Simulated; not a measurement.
Results of r²SCAN0 (plane waves, PAW) for GaSe (R3m, No. 160, 4 atoms in the cell; start mp-11342; a measured phase of this formula has another space group).

From the output:

```
WARN output.stress: scf.exx.energy_threshold = 1e-6 eV is looser than the 4e-8 eV advised for a stress under a hybrid functional (1e-8 eV for each atom of the …
Crystal: 4 atoms, lattice volume = 99.297 Å³
Basis set: ecut = 520 eV, 2617 PW (Γ), FFT grids on a1−a3, a2−a3, a3, exchange–correlation on 90×90×192 points (27 copies of the dense FFT grid, shifted against one another)
Bands: 35, of which v1, the nominal top of the filled ones, is band 29 counted from 1 (28 counted from 0)
Symmetry: 6 space group operations
Space group: R3m (ITA 160), of the structure as read, at distance tolerance 4.6e-5 Å
k-points: 65 of 512 (time reversal used)
Initial density: superposition of atomic densities (chi_scale 0.1, normalization cell, long waves kept (reshape's long-wave potential 0.74 eV rms))
Functional: x = r2scan, c = r2scan; τ floored in thin density (d = 2e-4 eV/Å³), warm-up for x = 0.75 r2scan + 0.25 exact, c = r2scan; τ floored in thin density (d = 2e-4 eV/Å³)
SCF iter   1: F=—  HF=-18542.141555 eV  |F-HF|=—  |Δ(HF+E_count)|=         —  Δρ=6.77e-2  dr2=1.29e1  dr2_τ=2.29e-2
SCF iter   2: F=—  HF=-18543.532779 eV  |F-HF|=—  |Δ(HF+E_count)|=    1.39e0  Δρ=5.05e-2  dr2=1.70e1  dr2_τ=1.08e-1
  ...
Crystal: 4 atoms, lattice volume = 99.297 Å³
Initial density: handed on by an earlier stage of this run
Functional: x = 0.75 r2scan + 0.25 exact, c = r2scan; τ floored in thin density (d = 2e-4 eV/Å³)
Crystal: 4 atoms, lattice volume = 99.297 Å³
SCF 3 converged in 7 iterations: F = -18536.004441 eV  dr2 = 5.81e-11
Crystal: 4 atoms, lattice volume = 99.297 Å³
SCF iter   2: F=—  HF=-18536.004441 eV  |F-HF|=—  |Δ(HF+E_count)|=   2.04e-9  Δρ=8.37e-7  dr2=5.05e-10  dr2_τ=5.14e-12
SCF iter   3: F=-18536.004441 eV  HF=-18536.004441 eV  |F-HF|=0.00e0  |Δ(HF+E_count)|=  1.20e-10  Δρ=2.83e-7  dr2=4.31e-11  dr2_τ=6.18e-13
SCF 4 converged in 3 iterations: F = -18536.004441 eV  dr2 = 4.31e-11
Free energy (F): -18536.004441 eV
Internal energy: -18536.004441 eV  (E = F + TS)
E sigma→0 (E₀):  -18536.004441 eV
Fermi energy:    7.369734 eV
--- Forces (eV/Å), atoms counted from 1 ---
  atom   1  Ga     0.00000000     0.00000000    -0.26242689
  atom   2  Ga     0.00000000     0.00000000     0.26315274
  atom   3  Se     0.00000000     0.00000000     0.28357775
  atom   4  Se     0.00000000    -0.00000000    -0.28430678
--- Stress (GPa, compression-positive) ---
       -0.297715       0.000000      -0.000000
        0.000000      -0.297715      -0.000000
       -0.000000      -0.000000      -0.561643
  P = ⅓ Tr σ = -0.3857 GPa (-3.857 kbar)
```

**Question.** Write an input file that could have produced this run (the log leaves some choices open).

**Answer.** One answer among several that fit: 
Input:
```yaml
crystal:
  lattice:
    - [1.8735445987, 1.0816914784, 8.1661875347]
    - [-1.8735445987, 1.0816914784, 8.1661875347]
    - [0.0, -2.1633829568, 8.1661875347]
  atoms:
    - { symbol: Ga, position: [0.9501858507, 0.9501858507, 0.9501858507] }
    - { symbol: Ga, position: [0.0494751393, 0.0494751393, 0.0494751393] }
    - { symbol: Se, position: [0.2356865235, 0.2356865235, 0.2356865235] }
    - { symbol: Se, position: [0.4306654865, 0.4306654865, 0.4306654865] }
basis:
  ecutwfc: 520
  ecutrho_ratio: 4
  xc_grid: 3
kpoints:
  mp_grid: { grid: [8, 8, 8] }
hamiltonian:
  xc: r2scan0
  dispersion: none
  pseudopotentials: { paw: { folder: ./paw }, kind: paw }
scf:
  occupations: { method: fermi_dirac, width: 0.01 }
  convergence: { dr2_threshold: 0.0000000004 }
output:
  forces: true
  stress: true
  eigenvalues: true
```

The PAW data were made under PBE.

Note: cell and atoms aren't relaxed at this level (largest force component 0.28 eV/Å, pressure -0.4 GPa). Note: the cell has widely spaced layers and the level no dispersion term, so their spacing and the moduli can rest on weak binding.

A start named mp-… is a Materials Project structure, which need not be a measured phase.
